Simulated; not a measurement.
## Unnamed-code run on SrCl₂ (I4mm, 3 atoms in the cell): self-consistent single point

Method: PBE (plane waves, PAW; the unnamed code).

This input was run:

Unnamed-code input:
```yaml
crystal:
  lattice:
    - [0.000000, 3.507450, 3.507450]
    - [3.507450, 0.000000, 3.507450]
    - [3.507450, 3.507450, 0.000000]
  atoms:
    - { symbol: Sr, position: [0.007128, 0.007128, -0.007128] }
    - { symbol: Cl, position: [0.250000, 0.250000, 0.250000] }
    - { symbol: Cl, position: [0.750000, 0.750000, 0.750000] }
basis:
  ecutwfc: 30.9 Ry
kpoints:
  mp_grid:
    grid: [6, 6, 6]
hamiltonian:
  xc: pbe
  pseudopotentials:
    kind: paw
scf:
  occupations:
    method: fermi_dirac
    width: 0.0007 Ry
output:
  forces: true
  eigenvalues: true
  stress: true
```

The program printed (abridged):

```
WARN dft: RAYON_NUM_THREADS=1 ignored (pool sized by the plan → 1); use --threads N
Pseudopotentials: kind: paw
Pseudopotential: Sr, paw, valence charge 10
Pseudopotential: Cl, paw, valence charge 7
Crystal: 3 atoms, lattice volume = 86.299 Å³
Basis set: ecut = 420.4159175005146 eV, 1687 PW (Γ), exchange–correlation on 72×72×72 points (8 copies of the dense FFT grid, shifted against one another)
Bands: 16, of which v1, the nominal top of the filled ones, is band 12 counted from 1 (11 counted from 0)
Symmetry: 8 space group operations
Space group: I4mm (ITA 107), of the structure as read, at distance tolerance 4.4e-5 Å
k-points: 30 of 216 (time reversal used)
Initial density: superposition of atomic densities (neutral atoms: chi_scale 0, normalization atom), corrected by the library's trained network
Initial wavefunctions: pseudopotential atomic-orbital guess
Eigensolver: davidson
Functional: x = pbe(κ = 0.804, μ = 0.2195149727645171), c = pbe(β = 0.06672455060314922)
SCF iter   1: F=—  HF=-5710.726497 eV  |F-HF|=—  |Δ(HF+E_count)|=         —  Δρ=3.53e-4  dr2=6.57e-5  ethr=1.77e-3  ⟨swp⟩=9.8  Hψ=3515  notcnv=0
all-band conjugate gradients solve this SCF's bands
preconditioner: auto → none
SCF iter   2: F=—  HF=-5710.727729 eV  |F-HF|=—  |Δ(HF+E_count)|=   1.23e-3  Δρ=1.85e-4  dr2=1.41e-5  ethr=2.74e-7  ⟨swp⟩=3.6  Hψ=1691  notcnv=0
SCF iter   3: F=—  HF=-5710.727760 eV  |F-HF|=—  |Δ(HF+E_count)|=   3.06e-5  Δρ=9.80e-5  dr2=2.90e-6  ethr=5.85e-8  ⟨swp⟩=2.0  Hψ=724  notcnv=0
SCF iter   4: F=—  HF=-5710.727790 eV  |F-HF|=—  |Δ(HF+E_count)|=   3.00e-5  Δρ=1.52e-5  dr2=1.91e-7  ethr=1.21e-8  ⟨swp⟩=2.0  Hψ=926  notcnv=0
iter 5 did not close the SCF: its close was put off for the readings that it lacked (scf_convergence_deferred on its scf_iter line)
SCF iter   5: F=-5710.727790 eV  HF=-5710.727790 eV  |F-HF|=3.54e-9  |Δ(HF+E_count)|=  7.00e-10  Δρ=7.87e-6  dr2=4.33e-8  ethr=7.95e-10  ⟨swp⟩=3.0  Hψ=860  notcnv=0
SCF iter   6: F=-5710.727790 eV  HF=-5710.727790 eV  |F-HF|=1.65e-10  |Δ(HF+E_count)|=   1.54e-8  Δρ=3.09e-6  dr2=6.67e-9  ethr=1.80e-10  ⟨swp⟩=2.5  Hψ=1690  notcnv=0
SCF 1 converged in 6 iterations: F = -5710.727790 eV  dr2 = 6.67e-9
SCF converged after 6 iterations
Free energy (F): -5710.727790 eV
Harris-Foulkes:  -5710.727790 eV  (|F-HF|=1.65e-10)
Internal energy: -5710.727790 eV  (E = F + TS)
E sigma→0 (E₀):  -5710.727790 eV
Fermi energy:    5.590134 eV
--- Per-component energies (eV) ---
  E_band       = -150.569131
  E_kinetic    = 568.096630
  E_local      = -1192.215243  (includes V_loc(G=0)·N_el)
  E_nonlocal   = 258.762837
  E_hartree    = 328.535583
  E_xc         = -388.879890
  E_vxc        = -407.752426  (∫ρ·V_xc dr)
  E_paw        = -4013.346097  (= ΣΔE_a)
  E_vpaw       = -34.534121  (= ΣTr[D̂ρ^β])
  E_aug_tail   = 0.000180  (compensation charges beyond the density's cutoff)
  E_ewald      = -1271.681790
  E_smearing   = -0.000000  (= −TS)
  E_closure    = -0.000000  (closes the sum)
  Σ components = -5710.727790   (vs F -5710.727790, Δ=0.00e0)
--- Forces (eV/Å), atoms counted from 1 ---
  atom   1  Sr    -0.00000000     0.00000000    -0.12159538
  atom   2  Cl    -0.00000000    -0.00000000     0.06080626
  atom   3  Cl    -0.00000000     0.00000000     0.06080626
  max |Σ_I F_I| component: 1.72e-5 eV/Å
--- Stress (GPa, compression-positive) ---
        0.419700       0.000000       0.000000
        0.000000       0.419700       0.000000
        0.000000       0.000000       0.406473
  P = ⅓ Tr σ = 0.4153 GPa (4.153 kbar)
  The stress holds the Pulay correction. Without it, at fixed plane waves, as pw.x and ABINIT print it: P = 0.4134 GPa
--- Band table (eV; the first three rows and the last of 30) ---
  k-point 0: bands = ["-29.9310", "-11.9210", "-11.9199", "-11.9199", "-10.3038", "-9.4904", "0.8830", "0.8830", "0.8831", "2.6144", "2.6161", "2.6161", "8.2237", "9.0509", "9.0612", "11.8436"]
  k-point 1: bands = ["-29.9302", "-12.0008", "-11.9235", "-11.9231", "-10.1635", "-9.5442", "0.9782", "0.9812", "1.0629", "2.3130", "2.4717", "2.4722", "8.8083", "9.2510", "9.2590", "10.9077"]
  k-point 2: bands = ["-29.9288", "-12.1298", "-11.9303", "-11.9295", "-9.9563", "-9.6010", "1.2278", "1.2302", "1.3979", "1.8088", "2.1510", "2.1512", "9.5646", "9.5649", "9.7368", "10.8686"]
  k-point 29: bands = ["-29.9271", "-12.2405", "-11.9504", "-11.9504", "-9.7788", "-9.5906", "0.2613", "1.1109", "1.1109", "2.5602", "2.5602", "2.9435", "8.4619", "9.9571", "10.5266", "10.9123"]
```

The run converged in 6 iterations.

The starting cell has typed, rounded lattice constants, without a prior relaxation at this level. Its lattice was rescaled by up to half a per cent. One atom was moved a little off its site on purpose. The unnamed code's pressure includes its estimate of the finite-basis (Pulay) stress.
